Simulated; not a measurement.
Starting geometry of a relaxation of a model of amorphous titania (Ti$_{30}$O$_{60}$), as a machine-learned potential (CHGNet) and a short ab initio anneal left it, thermal displacements included (the thermostat lags, so the frame can be far hotter than the set 300 K). It is a model cell: composition and starting density were chosen by hand, and all elements were melted together.

```
CELL_PARAMETERS angstrom
     10.65826     0.00000     0.00000
      0.00000    10.65826     0.00000
      0.00000     0.00000    10.65826
ATOMIC_POSITIONS crystal
  Ti 0.90867 0.52687 0.63796
  Ti 0.69155 0.67318 0.28499
  Ti 0.06392 0.00161 0.49244
  Ti 0.53759 0.98654 0.64902
  Ti 0.48464 0.26407 0.60658
  Ti 0.49527 0.14136 0.02555
  Ti 0.23737 0.44222 0.78083
  Ti 0.34221 0.68929 0.56967
  Ti 0.46196 0.79619 0.12489
  Ti 0.25592 0.28838 0.01100
  Ti 0.26294 0.02014 0.31385
  Ti 0.09901 0.78402 0.73321
  Ti 0.83606 0.58591 0.97819
  Ti 0.00930 0.68980 0.34957
  Ti 0.00254 0.08869 0.84683
  Ti 0.75831 0.28873 0.88240
  Ti 0.09892 0.39152 0.27327
  Ti 0.45655 0.29784 0.29764
  Ti 0.25744 0.13769 0.76556
  Ti 0.75292 0.38995 0.21291
  Ti 0.84665 0.86538 0.72598
  Ti 0.60228 0.82110 0.90084
  Ti 0.34584 0.58944 0.27691
  Ti 0.02730 0.27866 0.57438
  Ti 0.76224 0.10129 0.46681
  Ti 0.69623 0.41272 0.49866
  Ti 0.67756 0.97875 0.18495
  Ti 0.61643 0.70573 0.60025
  Ti 0.00123 0.97151 0.14620
  Ti 0.13852 0.67785 0.05472
  O  0.06515 0.41569 0.69165
  O  0.02450 0.07672 0.00335
  O  0.85958 0.70099 0.28265
  O  0.93589 0.38865 0.25017
  O  0.78616 0.99302 0.62744
  O  0.49644 0.58063 0.58909
  O  0.75570 0.98635 0.35509
  O  0.73630 0.27912 0.39864
  O  0.75223 0.56968 0.59195
  O  0.64626 0.81343 0.17378
  O  0.40980 0.27261 0.10924
  O  0.74440 0.54476 0.12144
  O  0.29031 0.44695 0.94450
  O  0.41251 0.11366 0.65795
  O  0.51599 0.35210 0.45741
  O  0.03939 0.85237 0.41780
  O  0.35560 0.16025 0.33691
  O  0.80282 0.30988 0.04300
  O  0.99332 0.59705 0.48444
  O  0.70482 0.52711 0.35954
  O  0.64890 0.72997 0.44327
  O  0.35286 0.91274 0.20643
  O  0.68669 0.80766 0.74471
  O  0.99304 0.59847 0.04281
  O  0.18123 0.99456 0.81917
  O  0.87573 0.20002 0.79646
  O  0.74812 0.73256 0.96877
  O  0.10257 0.34399 0.44093
  O  0.25679 0.59236 0.72133
  O  0.09926 0.05688 0.26594
  O  0.01673 0.92369 0.64602
  O  0.30424 0.69814 0.39104
  O  0.34753 0.32611 0.70413
  O  0.15576 0.73583 0.89337
  O  0.08046 0.82690 0.11626
  O  0.12669 0.58306 0.24831
  O  0.35934 0.15561 0.90667
  O  0.34076 0.42573 0.30154
  O  0.92423 0.93866 0.86101
  O  0.60661 0.11208 0.55110
  O  0.13790 0.28044 0.13292
  O  0.94659 0.13393 0.46639
  O  0.84869 0.37067 0.58463
  O  0.80615 0.46462 0.87056
  O  0.44953 0.81147 0.63477
  O  0.16328 0.25906 0.86191
  O  0.24898 0.00522 0.47967
  O  0.61251 0.22294 0.94071
  O  0.61132 0.33823 0.66667
  O  0.50057 0.65765 0.23655
  O  0.93162 0.69861 0.72145
  O  0.58367 0.99374 0.80836
  O  0.14081 0.15819 0.62750
  O  0.46339 0.74621 0.96093
  O  0.18396 0.76907 0.59115
  O  0.57165 0.10208 0.20295
  O  0.53610 0.94274 0.04089
  O  0.31362 0.67434 0.11536
  O  0.83119 0.00592 0.14149
  O  0.60123 0.35657 0.22310
```

The numbers are results of PBE, scalar-relativistic without spin-orbit coupling (plane waves to 420 eV, PAW), not measurements. Sampling: the zone centre alone; Fermi-Dirac width 0.02 eV; no spin polarisation. The cell may change its shape at fixed volume.

Bonds are counted up to Ti-Ti 3.12 Å, Ti-O 2.50 Å, O-O 1.58 Å. Two cations that share two anions don't count as bonded, nor two that share one unless they lie closer than Ti-Ti 3.04 Å.

Question: What does the relaxation do?

Answer: The energy falls by 150 meV/atom in 23 steps, and the largest force component goes from 3.86 to 0.020 eV/Å. Self-consistency was reached. Stress components of up to 1.9 GPa stay. Mean coordination at one set of cut-offs (metal atoms count anions alone where O, N, F or Cl are present): Ti 4.87 to 5.10, O 2.43 to 2.55.

Question: How do the atoms move (Å, apart from the cell's own change and a common shift)?

Answer: 
```tsv
atom	dx	dy	dz
O87	1.04	0.49	-0.32
O85	0.61	0.17	0.80
O56	-0.01	-0.10	0.84
O46	-0.48	0.38	-0.57
O59	0.70	-0.32	-0.23
O48	-0.13	-0.22	0.73
O45	-0.71	-0.20	-0.14
O77	-0.15	-0.67	-0.23
Ti16	0.05	0.11	0.71
O62	-0.10	-0.51	0.47
O32	0.51	-0.24	0.42
Ti1	0.45	0.40	-0.19
O68	-0.35	-0.12	-0.45
O75	0.39	0.12	-0.39
Ti12	0.19	0.43	0.29
O41	-0.37	-0.36	-0.13
O76	-0.35	-0.38	-0.08
O51	0.38	0.33	-0.04
Ti15	0.20	0.01	0.46
O65	-0.18	-0.20	0.42
O44	-0.17	-0.45	-0.12
O43	-0.39	-0.20	-0.21
O40	-0.38	0.12	0.27
Ti18	-0.21	-0.20	-0.36
O31	0.22	0.26	-0.29
Ti29	0.10	0.07	0.42
O84	0.29	0.33	0.06
Ti13	-0.19	0.02	0.39
O71	-0.19	0.36	-0.16
O74	-0.22	0.00	0.37
Ti26	0.19	0.10	0.37
Ti14	-0.13	0.30	-0.27
O73	0.38	0.13	-0.12
O61	-0.06	-0.16	-0.38
Ti22	0.27	0.30	0.05
O42	-0.26	0.03	0.31
Ti20	-0.10	-0.03	0.39
O47	0.26	-0.29	0.08
O34	-0.13	0.27	0.25
O37	-0.29	0.26	-0.01
O63	-0.20	-0.32	-0.11
O49	-0.04	0.37	-0.10
O81	0.37	0.10	-0.01
O36	0.29	0.06	-0.23
O39	0.19	0.08	0.31
O60	0.20	0.19	0.25
O58	0.19	-0.12	-0.29
O86	-0.10	0.19	-0.28
Ti24	0.11	0.03	-0.33
O78	-0.17	0.28	-0.11
Ti10	-0.26	-0.13	-0.16
Ti9	-0.19	-0.26	0.08
O70	-0.25	0.06	-0.19
O80	-0.16	-0.15	0.23
Ti21	0.14	0.09	-0.26
O55	-0.21	-0.05	-0.21
O33	-0.12	0.09	-0.26
Ti6	0.10	-0.07	-0.28
O90	-0.30	0.04	0.03
O35	-0.27	0.02	-0.14
Ti7	0.02	-0.08	-0.29
Ti23	-0.28	-0.09	0.02
Ti19	0.11	-0.16	-0.23
Ti8	0.25	-0.07	0.14
Ti4	0.27	-0.11	-0.05
Ti5	-0.11	-0.07	-0.26
O79	0.03	0.03	-0.28
O83	-0.02	-0.12	-0.25
O50	-0.09	-0.09	0.25
O69	0.02	0.00	-0.27
Ti28	0.22	-0.03	-0.14
O67	-0.06	-0.25	-0.06
Ti17	-0.12	0.16	-0.15
Ti11	0.20	-0.10	-0.02
O52	-0.02	-0.08	-0.21
O82	-0.22	0.01	-0.03
O54	-0.02	-0.19	-0.08
O89	0.19	-0.01	0.09
O88	-0.14	-0.14	0.03
O64	-0.04	0.08	0.17
Ti2	-0.17	-0.02	0.08
O53	0.08	-0.07	-0.15
O57	0.13	0.12	-0.06
O72	-0.07	0.09	0.15
Ti25	-0.06	0.14	0.07
Ti3	0.08	0.00	-0.10
O38	-0.02	0.06	0.12
Ti30	-0.12	0.00	0.04
Ti27	0.01	0.11	0.04
O66	-0.04	0.04	0.09
```
